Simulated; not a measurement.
Consider the following.

End structure of Ru on a Ni site (middle of the slab) in a 3x3 cell of the 1x1 (111) surface of fcc Ni, ferromagnetic:

```
CELL_PARAMETERS angstrom
      7.46572     0.00000     0.00000
     -3.73286     6.46550     0.00000
      0.00000     0.00000    25.50000
ATOMIC_POSITIONS crystal
  Ni 0.11111 0.22222 0.38155
  Ni 0.11111 0.55556 0.38155
  Ni 0.11111 0.88889 0.38155
  Ni 0.44444 0.22222 0.38155
  Ni 0.44444 0.55556 0.38155
  Ni 0.44444 0.88889 0.38155
  Ni 0.77778 0.22222 0.38155
  Ni 0.77778 0.55556 0.38155
  Ni 0.77778 0.88889 0.38155
  Ru 0.22222 0.11111 0.46072
  Ni 0.22251 0.44645 0.46109
  Ni 0.22251 0.77606 0.46109
  Ni 0.55727 0.11082 0.46109
  Ni 0.55727 0.44645 0.46109
  Ni 0.55556 0.77778 0.46089
  Ni 0.88688 0.11082 0.46109
  Ni 0.88889 0.44444 0.46066
  Ni 0.88688 0.77606 0.46109
  Ni 0.99809 0.99904 0.54159
  Ni 0.99954 0.33380 0.54095
  Ni 0.99954 0.66574 0.54095
  Ni 0.33429 0.99904 0.54159
  Ni 0.33429 0.33525 0.54159
  Ni 0.33370 0.66685 0.54126
  Ni 0.66648 0.99963 0.54126
  Ni 0.66760 0.33380 0.54095
  Ni 0.66648 0.66685 0.54126
  Ni 0.11096 0.22238 0.61991
  Ni 0.11128 0.55564 0.61971
  Ni 0.11096 0.88858 0.61991
  Ni 0.44475 0.22238 0.61991
  Ni 0.44482 0.55630 0.62045
  Ni 0.44482 0.88852 0.62045
  Ni 0.77769 0.22205 0.61971
  Ni 0.77769 0.55564 0.61971
  Ni 0.77703 0.88852 0.62045
```

Set-up: 36 atoms, 6.0 Å thick at the start (thin: gaps and levels are the slab's own); mesh 5x5x1; 0.1 eV smearing; dipole correction on; 9 atoms held, the rest relaxed; start symmetry kept, larger cells not searched; spin-polarised, no spin-orbit, no U.

**Question.** What is the computed energy of putting one Ru in place of one Ni in the clean slab, with Ru taken from hcp Ru and Ni given to ferromagnetic fcc Ni (PBE)?

**Answer.** 47 kJ/mol

**Question.** What is the computed change of the top face's work function against the clean slab (PBE)?

**Answer.** Practically none (under 0.01 eV)

**Question.** Predict the work function of the top face from PBE.

**Answer.** 5.07 eV

**Question.** What is the computed change of the step from the bottom to the top vacuum level, against the clean slab (PBE)?

**Answer.** Practically none (under 0.01 eV)
